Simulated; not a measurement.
Input:

```yaml
crystal:
  lattice:
    - [4.06843, 0.00000, 0.00000]
    - [0.00000, 4.20106, 0.00000]
    - [0.00000, 0.00000, 7.19293]
  atoms:
    - { symbol: Pb, position: [0.00000, 0.50000, 0.79440] }
    - { symbol: Pb, position: [0.50000, 0.00000, 0.20560] }
    - { symbol: Cl, position: [0.50000, 0.00000, 0.64918] }
    - { symbol: Cl, position: [0.00000, 0.50000, 0.35082] }
    - { symbol: F, position: [0.50000, 0.50000, 0.00022] }
    - { symbol: F, position: [0.00000, 0.00000, 0.99978] }
```

No spin polarisation.

Calculations: Kohn–Sham DFT with the PBEsol functional, run with PAW and 420 eV plane waves, spin-orbit coupling left out. Settings: 8×8×5 k-points, 0.05 eV Fermi–Dirac smearing.

Task: Predict the band gap, hole mass, pressure and gap character.

Result: 
- Band gap = 3.31 eV
- Hole mass = 1.7 mₑ along x, 1.6 mₑ along y, 1.1 mₑ along z (at Z)
- Pressure (mean of the normal stresses, compression positive) = -1.76 GPa
- Gap character = direct at Z

Spin-orbit coupling, missing from the scalar runs, can matter with Pb. The cells carry an imposed strain or load. Masses are band curvatures over ±0.01 Å⁻¹ around the edge. Whether these cells are dynamically stable was not tested. The cell was made from PbClF (space group P4/nmm, No. 129) by this change: uniaxial strain ε_yy = +3.26 %.
